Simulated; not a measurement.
**Effect of uniaxial strain ε_zz = −0.48 % on Mg2Sn**

Start from Mg2Sn (space group Fm-3m, No. 225; a = 6.818 Å; relaxed with 0.1 eV smearing). Axes: x, y, z lie along the cube axes.

The change: the cell is compressed by 0.48 % along z with no lateral relaxation, atoms relaxed at fixed cell.

Method: DFT with PBE, PAW potentials and a 420 eV plane-wave cutoff, no SOC. k-mesh 15×15×15 (Γ-centred); smearing 0.1 eV (Fermi–Dirac).

The volume per atom decreases by 0.13 Å³, from 26.41 Å³ to 26.28 Å³ and the space group becomes I4/mmm (No. 139) (base: Fm-3m (No. 225)). The shortest interatomic distance falls by 0.005 Å to 2.947 Å and the energy stays essentially unchanged. The pressure (mean of the normal stresses, compression positive) goes from zero to 0.2 GPa and the band gap remains zero. The stress (xx, yy, zz, yz, xz, xy; compression positive) comes out as (0.1, 0.1, 0.3, 0.0, 0.0, 0.0) GPa.

Stability against distortions was not tested.
